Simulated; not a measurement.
Start from Ca in the fcc (Cu type) structure (space group Fm-3m, No. 225; a = 5.5264 Å). Axes: x, y, z lie along the cube axes.

Calculations: PBE (plane waves to 420 eV, PAW, scalar-relativistic without spin-orbit coupling), earlier PAW set.

Base values:

```
Quantity  Value
--------  -----
Band gap   zero
```

Modification: a free-standing slab of 1 layer (1 atom, 1 a layer) is cut normal to [111], with 15 Å of vacuum and the in-plane cell held at bulk; forces were under the threshold from the start, so the atoms kept their bulk positions.

Question: Predict the new band gap.

Answer: The band gap is still zero.

Whether these cells are dynamically stable was not tested.

The program is a quantum-chemistry and plane-wave code.
